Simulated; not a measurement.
For PbI2 (P6₃mc, No. 186), PBEsol (plane waves, PAW) gives:

| Item | Result |
|---|---|
| lattice constant a | 4.540 Å |
| c axis length | 14.191 Å |
| formation enthalpy | -0.612 eV/atom |

Q: What does PBE-D4 (PAW) give for the same quantities?

A: 
- lattice constant a: 4.547 Å (increases by 0.2 %)
- lattice parameter c: 13.998 Å (drops by 1.4 %)
- formation enthalpy: -0.632 eV/atom (moves by -0.020 eV/atom)

Changes are worked out from the printed values.

Unless a cell is named, each level is at its own relaxed cell (PBEsol 42.22, PBE-D4 41.78 Å³/atom). The PBE-D4 runs warned that an interatomic distance lies near a switch of the dispersion term, which can move the relaxed cell.

Levels without +SOC leave out spin–orbit coupling, which shifts energies and cells of such heavy elements.

Caveats: the cell comes from a level without a dispersion term, which matters for the spacing of layers, chains or molecules (PBEsol). The program's density-functional and Hartree–Fock values are scalar-relativistic unless marked +SOC, with PAW data made under PBE.
